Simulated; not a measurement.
Subject: the surface energy of the Pd(111) slab, the mean of its two faces. Reaction: 9 Pd (fcc) → cell A.

Cell A: a slab of Pd (fcc, Fm-3m) cut along (111), 9 atoms, hexagonal cell of 2.79 Å (6.7 Å²), symmetry P-3m1 within 0.02 Å, 18.2 Å thick under 16 Å of vacuum, in-plane vectors held at the crystal's; planes from bottom to top: Pd × 9; all atoms within 0.5 Å of the crystal's sites, in a cell too small to show a reconstruction; spin state with PBE: run without spin, k-point mesh 19×19×1.
```
Pd
1.0
    2.78991     0.00000     0.00000
    1.39496     2.41613     0.00000
    0.00000     0.00000    34.22362
Pd
9
Cartesian
  1.39496   0.80538   8.00664
  2.78991   1.61076  10.28727
  1.39496   2.41613  12.55677
  1.39496   0.80538  14.83378
  2.78991   1.61076  17.11181
  1.39496   2.41613  19.38984
  1.39496   0.80538  21.66686
  2.78991   1.61076  23.93636
  0.00000   0.00000  26.21698
```

Reference: Pd (fcc, Fm-3m), 1 atom in the cell, the relaxed perfect crystal repeated, atoms not moved again, k-point mesh 19×19×20 on the run's own vectors.

Plane-wave PAW calculations with the program, its PAW set soft_1, cutoff 420 eV, 500 eV for r2SCAN. The structures are at rest with PBE, within the held lattices; other levels are single points on them. Neutral cells; Fermi-Dirac smearing of at most 0.10 eV in the solids, energies taken to zero width. The lattices are those relaxed with PBE, so at other levels the solids can be strained, which adds to the spread. A dispersion term (D3(BJ), or D4 for r2SCAN) was computed beside these levels and is taken off wherever the name lacks it. Space groups of crystals are read within 0.01 Å. Nuclei at rest; no vibrational terms. No structure search was made; lower ones may exist. No correction for cell size.

Question: Predict the value from PBE.

Answer: 1.34 J/m², for 9 Pd (fcc) → cell A.

Question: What do the other levels give, and how wide is the spread?

Answer: 
```json
[
 {"Level": "PBE+D3(BJ)", "value (J/m²)": "2.10", "less PBE": "0.76"},
 {"Level": "r2SCAN+D4", "value (J/m²)": "1.75", "less PBE": "0.41"}
]
```

The levels shown span 0.76 J/m², from PBE (1.34) to PBE+D3(BJ) (2.10).
